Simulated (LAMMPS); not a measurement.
Cell size and liquid SiC (melted from zinc blende) at 3190 K and zero pressure.

Method: classical MD, pair style tersoff, file SiC_Erhart-Albe.tersoff (LAMMPS).

```tsv
atoms	volume	first peak of g(r), C-Si	D(C)	D(Si)	rough cost (core-seconds per simulated ps)
64	15.7 ± 0.1 Å³/atom	1.86 Å, height 4.5	(1.6 ± 0.4) × 10^-6 cm²/s	-	0.22
216	16.24 ± 0.03 Å³/atom	1.89 Å, height 4.6	(1.4 ± 0.1) × 10^-6 cm²/s	(3.7 ± 0.3) × 10^-6 cm²/s	1.2
1000	16.29 ± 0.02 Å³/atom	1.87 Å, height 4.4	-	(5.0 ± 0.3) × 10^-6 cm²/s	7
```

Periodic images slow diffusion in small cells, by a term that falls as 1/L. The rise of D(Si) here can't be put down to that alone: the 1000-atom cell settled for 10 ps and was followed for 60 ps, the smaller ones for 40 and 240 ps, and a melt this sluggish may still be ageing. Costs are rough.

Caution: at ambient pressure real SiC sublimes or decomposes before or as it melts, so this liquid is the model's.

Caution: a run this short can hold a crystal over, or a liquid under, the potential's own melting point, which these runs don't give.

Caution (row 216): enthalpy drifts during the constant-pressure average: a transition or slow ageing; fluctuation values are void.

Errors of D are the spread over four groups of atoms in one short run; a floor of about 5 %, a picked value, is safer.

Errors shown are sampling errors alone.
